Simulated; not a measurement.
Functionals compared on the (10-11) surface of a hexagonal stacking variant of MoN (8 atoms a bulk cell, a = 2.86 Å and a long c axis; not the usual δ-MoN structure) in its 1x1 cell (cut with top plane Mo, bottom plane Mo), outermost plane spacing 0.60 Å in the ideal cut (one of several cuts of this face), with 1 Mo a cell over the bulk's ratio, in the program (plane waves, PAW). The structure was relaxed with PBE; the other rows are single points on it. In the relaxation N from below the outer Mo plane moved out past it, so the work functions are those of a rearranged face with N outermost, not of the bare Mo plane of the cut. Cutoff 420 eV.

Model: 33-atom slab, Mo17N16, 9.7 Å thick at the start (thin: gaps and levels are the slab's own), 13x4x1 mesh, Fermi-Dirac 0.1 eV, dipole correction, all atoms relaxed; held to the part of the start's symmetry that mesh and held atoms allow; no spin, no spin-orbit, no U. These notes are the PBE run's.

```csv
functional,work function of the top face (eV),rough cost of the single point
PBE,4.36,–
LDA,4.72,about 5 core-minutes (a rough figure)
PBEsol,4.46,about 5 core-minutes (a rough figure)
RPBE,4.19,roughly 5 core-minutes
```

The program is a code for electronic structure.
